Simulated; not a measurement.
# H on the (100) surface of silicon (p(2x2) alternately buckled dimers; a constructed slab, bottom: dihydride, held), one in a cell of 60 Å², started at the site 'over Si at depth 1.5 Å'

These are PBE (plane waves to 420 eV, PAW) values and carry that method's errors.

Slab: 41 atoms, 10.6 Å thick at the start with caps and adatoms under the adsorbate (thin: gaps and levels are the slab's own); k 3x3x1, smearing 0.01 eV, dipole-corrected; 20 atoms held, the rest relaxed; no symmetry held; spin-polarised, ending with about 0.3 μB a cell, a value that depends on the mesh; orders that need a larger cell were not tried, no spin-orbit, no U, no dispersion correction. The slab shows no gap over 0.04 eV on its mesh. At the end it is bonded to Si. In PBE it is, or lies within 0.03 eV of, the lowest of the starts that converged.

- adsorption energy against ½ H2(g): -0.71 eV
- work function of the top face: 4.43 eV
- change of the step from the bottom to the top vacuum level, against the clean slab: -0.17 eV
- energy released by relaxation: 2.25 eV
- height of the binding atom over the mean of the host atoms within 0.3 Å of the top one: 1.310 Å
- nearest host atoms of the binding atom: Si at 1.50 Å, Si at 3.25 Å, Si at 3.26 Å
- largest move of a host atom: 0.38 Å
- caution: the clean host was not checked against rearrangement in a larger or rattled cell
- note: in the relaxation the adsorbate left its starting site by 1.8 Å
- cost: around 40 core-minutes (rough)

A negative adsorption energy means that the adsorbate is more stable on the surface than in its reference.
